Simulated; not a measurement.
# PBE against r2SCAN: SnO2, uniaxial strain ε_yy = +1.40 %

The parent structure is SnO2 in the rutile structure (space group P4_2/mnm, No. 136; a = 4.8276 Å, c = 3.2379 Å). Axes: x, y, z lie along a, b, c of the conventional cell.

(Cell as relaxed with PBE.)

Levels (PAW, earlier PAW set): PBE (420 eV, no spin-orbit coupling); r2SCAN (500 eV, scalar-relativistic without spin-orbit coupling).

Each level relaxes its own structure.

| base | PBE | r2SCAN |
|---|---|---|
| volume per atom | 12.58 Å³ | 12.08 Å³ |
| lattice parameter a | 4.828 Å | 4.759 Å |
| band gap | 0.68 eV | 1.79 eV |

Perturbation: uniaxial strain ε_yy = +1.40 %, all other strain components held at zero, atoms relaxed at fixed cell.

```tsv
quantity	PBE	r2SCAN
valence-band top at Γ (three highest levels, from the VBM)	0.00, -0.70, -0.76 eV	…
electron mass	0.15 mₑ along z, 0.16 mₑ across (at Γ)	…
stress (xx, yy, zz, yz, xz, xy; compression positive)	(-1.82, -2.84, -1.71, 0.00, 0.00, 0.00) GPa	…
gap character	direct at Γ	…
band gap	0.57 eV	…
```

### Question
Given the PBE results, estimate those of r2SCAN.

### Answer

- valence-band top at Γ (three highest levels, from the VBM), r2SCAN: 0.00, -0.73, -0.79 eV
- electron mass, r2SCAN: 0.19 mₑ along z, 0.22 mₑ across (at Γ)
- stress (xx, yy, zz, yz, xz, xy; compression positive), r2SCAN: (-2.28, -3.45, -2.03, 0.00, 0.00, 0.00) GPa
- gap character, r2SCAN: direct at Γ
- band gap, r2SCAN: 1.66 eV

PBE's band gap lies 1.084 eV below r2SCAN's; the two agree on the gap character. Neither level is exact; r2SCAN is the comparison here, not a measurement.

Masses are band curvatures over ±0.01 Å⁻¹ around the edge. Stability against distortions was not tested. The base started in Pnnm and relaxed to P4_2/mnm at this level. k-point labels follow each cell's own Brillouin zone.
